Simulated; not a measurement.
Cell of fluorite-type NiSi2 (0 0 1) on silicon (0 0 1), half a monolayer of Te at both interfaces (film strained to the substrate, faces as cut), relaxed at this level with a, b, gamma of the cell held:

```yaml
crystal:
  lattice:
    - [7.73575, -0.00007, 0.00617]
    - [-0.00004, 3.86666, 0.09801]
    - [3.24697, 1.12749, 30.77869]
  atoms:
    - { symbol: Si, position: [0.44471, 0.09152, 0.05754] }
    - { symbol: Si, position: [0.99555, 0.09091, 0.05884] }
    - { symbol: Si, position: [0.23984, 0.11669, 0.00375] }
    - { symbol: Si, position: [0.73566, 0.10811, 0.02550] }
    - { symbol: Si, position: [0.68251, 0.54734, 0.14670] }
    - { symbol: Si, position: [0.18367, 0.54680, 0.14843] }
    - { symbol: Si, position: [0.44805, 0.56928, 0.10254] }
    - { symbol: Si, position: [0.95570, 0.56879, 0.10349] }
    - { symbol: Si, position: [0.39520, 0.00317, 0.23667] }
    - { symbol: Si, position: [0.89556, 0.00331, 0.23633] }
    - { symbol: Si, position: [0.16466, 0.02506, 0.19246] }
    - { symbol: Si, position: [0.66375, 0.02525, 0.19160] }
    - { symbol: Si, position: [0.60854, 0.46003, 0.32430] }
    - { symbol: Si, position: [0.10683, 0.45876, 0.32656] }
    - { symbol: Si, position: [0.37478, 0.48124, 0.28112] }
    - { symbol: Si, position: [0.87815, 0.48137, 0.28083] }
    - { symbol: Si, position: [0.32887, 0.91551, 0.41449] }
    - { symbol: Si, position: [0.81316, 0.91554, 0.41454] }
    - { symbol: Si, position: [0.08893, 0.93655, 0.37164] }
    - { symbol: Si, position: [0.59060, 0.93842, 0.36815] }
    - { symbol: Si, position: [0.52806, 0.36701, 0.51402] }
    - { symbol: Si, position: [0.02962, 0.37836, 0.49050] }
    - { symbol: Si, position: [0.32116, 0.39346, 0.45936] }
    - { symbol: Si, position: [0.76889, 0.39350, 0.45933] }
    - { symbol: Ni, position: [0.12776, 0.75581, 0.73871] }
    - { symbol: Ni, position: [0.62758, 0.75432, 0.74177] }
    - { symbol: Ni, position: [0.42116, 0.29717, 0.65474] }
    - { symbol: Ni, position: [0.90845, 0.29821, 0.65245] }
    - { symbol: Ni, position: [0.04770, 0.66923, 0.91323] }
    - { symbol: Ni, position: [0.56091, 0.67068, 0.90969] }
    - { symbol: Ni, position: [0.33609, 0.21231, 0.82589] }
    - { symbol: Ni, position: [0.84418, 0.21381, 0.82554] }
    - { symbol: Si, position: [0.89188, 0.77725, 0.69508] }
    - { symbol: Si, position: [0.40120, 0.77653, 0.69672] }
    - { symbol: Si, position: [0.14324, 0.27707, 0.69558] }
    - { symbol: Si, position: [0.64800, 0.27638, 0.69700] }
    - { symbol: Si, position: [0.18050, 0.31742, 0.61340] }
    - { symbol: Si, position: [0.64048, 0.32808, 0.59262] }
    - { symbol: Si, position: [0.83371, 0.82090, 0.60711] }
    - { symbol: Si, position: [0.39676, 0.81962, 0.60927] }
    - { symbol: Si, position: [0.82644, 0.69287, 0.86795] }
    - { symbol: Si, position: [0.31744, 0.68917, 0.87299] }
    - { symbol: Si, position: [0.07243, 0.18880, 0.87375] }
    - { symbol: Si, position: [0.56797, 0.18969, 0.87139] }
    - { symbol: Si, position: [0.10941, 0.23405, 0.78288] }
    - { symbol: Si, position: [0.60671, 0.23316, 0.78465] }
    - { symbol: Si, position: [0.86226, 0.73468, 0.78275] }
    - { symbol: Si, position: [0.35683, 0.73317, 0.78380] }
    - { symbol: Te, position: [0.08736, 0.85271, 0.54254] }
    - { symbol: Te, position: [0.77083, 0.63685, 0.96847] }
```

All values below come from PBE (plane waves to 420 eV, PAW). No spin–orbit coupling; the runs are not spin-polarised. Its k-point mesh 4×7×1, Fermi–Dirac width 0.05 eV.

**Question.** Give the plane-averaged electrostatic potential energy of an electron along the normal (the smooth PAW potential), about its mean over the cell.

**Answer.** 
```
z (Å) | V (eV)
    0.000 | #################### 2.09
    0.569 | ################## 1.24
    0.996 | ################### 1.63
    1.565 | ############### -0.41
    2.135 | ################# 0.73
    2.561 | #################### 2.18
    3.131 | ############### -0.29
    3.700 | ################### 1.88
    4.127 | ################## 1.19
    4.696 | ################ -0.06
    5.123 | #################### 2.04
    5.692 | ################ 0.10
    6.261 | ################# 0.84
    6.688 | #################### 2.00
    7.257 | ############### -0.39
    7.827 | ################### 1.90
    8.254 | ################## 0.95
    8.823 | ################ -0.05
    9.392 | #################### 2.05
    9.819 | ################ -0.05
   10.388 | ################## 0.94
   10.957 | ################## 1.12
   11.384 | ############### -0.38
   11.954 | #################### 1.99
   12.380 | ################# 0.78
   12.950 | ################ 0.01
   13.519 | #################### 1.99
   13.946 | ############### -0.43
   14.515 | ############### -0.27
   15.084 | ################### 1.45
   15.511 | ################## 1.07
   16.080 | ################### 1.91
   16.650 | ############################ 6.68
   17.076 | ########################### 6.02
   17.646 | ####################### 3.70
   18.215 | ########## -3.39
   18.642 | ### -7.18
   19.211 | ############ -1.93
   19.638 | ################ 0.14
   20.207 | ############## -1.30
   20.776 | ############ -2.38
   21.203 | # -8.32
   21.772 | ##### -5.84
   22.342 | ############### -0.65
   22.769 | ############# -1.48
   23.338 | ############## -1.19
   23.907 |  -8.52
   24.334 | ## -7.76
   24.903 | ############## -1.24
   25.472 | ############## -1.29
   25.899 | ################ 0.06
   26.469 | #### -6.41
   26.895 |  -8.72
   27.465 | ############ -2.33
   28.034 | ############### -0.56
   28.461 | ##################### 3.00
   29.030 | ########################### 6.29
   29.599 | ############################## 7.74
   30.026 | ############################ 6.45
   30.595 | #################### 2.38
```
